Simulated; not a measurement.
Starting geometry of a relaxation of a model of amorphous alumina (Al$_{24}$O$_{36}$), as a machine-learned potential (CHGNet) and a short ab initio anneal left it, thermal displacements included (the thermostat lags, so the frame can be far hotter than the set 300 K). It is a model cell: composition and starting density were chosen by hand, and all elements were melted together.

```xyz
60
Lattice="8.8072 0.0000 0.0000 0.0000 8.8072 0.0000 0.0000 0.0000 8.8072" Properties=species:S:1:pos:R:3 pbc="T T T"
Al     8.5691     2.1939     8.6827
Al     2.2635     0.5718     3.9515
Al     5.3540     1.8199     7.2682
Al     2.3013     6.1525     8.6766
Al     3.0014     3.8525     3.4526
Al     3.3442     4.4476     6.3754
Al     2.7419     7.1216     5.8694
Al     6.9894     1.9534     4.1843
Al     4.8621     0.1402     5.3012
Al     7.9807     5.9977     0.8714
Al     4.8072     1.6885     2.4232
Al     0.5404     8.7662     7.1104
Al     5.0132     5.8038     4.7132
Al     1.0542     2.5250     5.6092
Al     6.0121     7.5685     2.7762
Al     1.5025     6.5039     3.0943
Al     0.1718     3.5366     2.8054
Al     6.3292     4.4891     7.4431
Al     8.2643     6.0560     6.2125
Al     4.4831     8.6788     0.1584
Al     8.5651     0.1670     1.7373
Al     4.0995     3.5645     0.1883
Al     8.3056     8.1268     4.7672
Al     5.8766     4.3087     2.0913
O      5.1794     0.0808     7.2210
O      0.9995     6.3522     1.2051
O      5.8807     1.5752     5.4144
O      3.3136     7.4191     0.1962
O      5.5370     4.7042     0.3683
O      7.4275     7.4631     1.8349
O      1.5270     4.6228     2.9697
O      7.6807     4.6271     1.8938
O      8.6586     2.3617     1.5216
O      5.6980     7.4986     4.5572
O      1.4869     7.0598     7.0964
O      5.4147     5.7786     2.8202
O      4.1100     6.1977     6.4863
O      1.7959     2.3369     3.6972
O      4.0637     0.7729     3.5284
O      8.4802     0.2897     8.6605
O      4.3491     1.8320     0.2989
O      0.6826     0.6281     5.2799
O      4.6096     3.4219     7.1258
O      0.2312     6.5020     4.6504
O      6.1909     2.7063     2.8527
O      4.0635     4.1880     4.6940
O      6.7856     5.0512     5.5895
O      1.6461     4.3026     5.9494
O      7.8812     7.8288     6.4933
O      8.4283     2.9152     4.4225
O      3.9846     3.3303     1.9975
O      7.5839     0.4908     3.6117
O      5.4052     8.7831     1.6921
O      2.7570     4.5446     8.3742
O      2.8726     6.8708     4.0749
O      1.2987     8.5511     2.8138
O      1.1286     2.0457     7.2903
O      7.9070     5.3812     7.9054
O      6.9576     2.6047     7.8187
O      2.9948     0.0738     5.6718
```

Computed with PBE, scalar-relativistic without spin-orbit coupling (plane waves to 420 eV, PAW). Sampling: the zone centre alone; Fermi-Dirac width 0.02 eV; no spin polarisation. The cell may change its volume and shape.

Bonds are counted up to Al-Al 2.66 Å, Al-O 2.28 Å, O-O 1.58 Å. Two cations that share two anions don't count as bonded, nor two that share one unless they lie closer than Al-Al 2.59 Å.

Question: What does the relaxation do?

Answer: The energy falls by 156 meV/atom in 11 steps, and the largest force component goes from 4.74 to 0.025 eV/Å. The run converged. The cell does not stay cubic: it stretches to 9.46 Å along x and shrinks to 8.68 Å along y and 8.61 Å along z, with slight shear. The volume changes by +3.4 %, to 706.6 Å³ (the energy change holds a step of up to some meV/atom where a fresh plane-wave basis is taken at the new cell). Stress components of up to 0.1 GPa stay. Mean coordination at one set of cut-offs (metal atoms count anions alone where O, N, F or Cl are present): Al 4.58 to 4.71, O 3.06 to 3.14.

Question: How do the atoms move (Å, apart from the cell's own change and a common shift)?

Answer: 
| atom | dx | dy | dz |
|---|---|---|---|
| O48 | 0.52 | -0.67 | -0.28 |
| O57 | -0.59 | -0.14 | -0.11 |
| O47 | -0.40 | 0.26 | 0.38 |
| O55 | -0.45 | 0.32 | 0.07 |
| O56 | -0.48 | -0.20 | 0.07 |
| O36 | 0.43 | -0.01 | 0.27 |
| Al19 | -0.45 | 0.18 | -0.07 |
| Al24 | 0.45 | 0.08 | 0.04 |
| Al23 | 0.31 | 0.10 | -0.28 |
| O44 | -0.34 | -0.11 | -0.15 |
| O42 | 0.30 | -0.19 | 0.01 |
| O33 | 0.08 | -0.33 | 0.02 |
| Al10 | 0.33 | -0.03 | -0.04 |
| Al5 | -0.14 | -0.21 | 0.21 |
| O32 | 0.30 | -0.12 | 0.00 |
| O49 | 0.05 | 0.19 | -0.26 |
| Al1 | -0.20 | -0.19 | -0.12 |
| O60 | 0.23 | 0.15 | 0.13 |
| Al16 | -0.29 | -0.08 | 0.04 |
| O34 | -0.25 | 0.16 | -0.03 |
| O37 | -0.19 | -0.02 | -0.21 |
| O52 | -0.17 | -0.17 | -0.15 |
| O51 | -0.27 | 0.00 | 0.07 |
| Al17 | 0.18 | -0.20 | -0.04 |
| Al11 | -0.10 | 0.03 | -0.25 |
| Al3 | 0.24 | 0.09 | 0.02 |
| Al14 | -0.08 | -0.16 | -0.18 |
| Al4 | -0.01 | 0.24 | 0.05 |
| O28 | 0.09 | 0.14 | 0.17 |
| O30 | 0.11 | -0.17 | -0.12 |
| O43 | 0.17 | 0.12 | 0.10 |
| O54 | 0.12 | 0.17 | -0.07 |
| Al18 | 0.04 | 0.00 | 0.22 |
| O35 | 0.05 | 0.18 | 0.12 |
| Al2 | 0.10 | -0.19 | 0.03 |
| Al7 | 0.00 | 0.21 | 0.07 |
| O39 | -0.12 | 0.16 | 0.05 |
| O38 | -0.03 | -0.18 | -0.08 |
| O46 | 0.07 | 0.16 | -0.08 |
| Al22 | -0.03 | 0.15 | 0.11 |
| Al9 | -0.08 | 0.15 | -0.02 |
| O59 | 0.02 | 0.12 | 0.11 |
| O45 | -0.09 | -0.03 | -0.13 |
| Al15 | 0.16 | 0.02 | 0.02 |
| O40 | 0.04 | -0.13 | 0.08 |
| Al13 | 0.11 | 0.03 | 0.11 |
| O29 | 0.06 | -0.05 | 0.13 |
| O58 | -0.04 | 0.14 | 0.01 |
| Al21 | -0.13 | -0.06 | 0.03 |
| O27 | 0.00 | 0.14 | 0.02 |
| O41 | 0.13 | -0.02 | -0.04 |
| O25 | 0.08 | 0.06 | 0.06 |
| Al6 | 0.10 | -0.05 | 0.03 |
| Al20 | 0.09 | 0.02 | -0.06 |
| O31 | 0.00 | 0.00 | 0.10 |
| O26 | 0.07 | -0.02 | -0.05 |
| Al12 | -0.08 | -0.01 | 0.00 |
| O50 | -0.07 | -0.04 | -0.01 |
| Al8 | -0.04 | 0.01 | -0.07 |
| O53 | 0.03 | 0.01 | -0.03 |
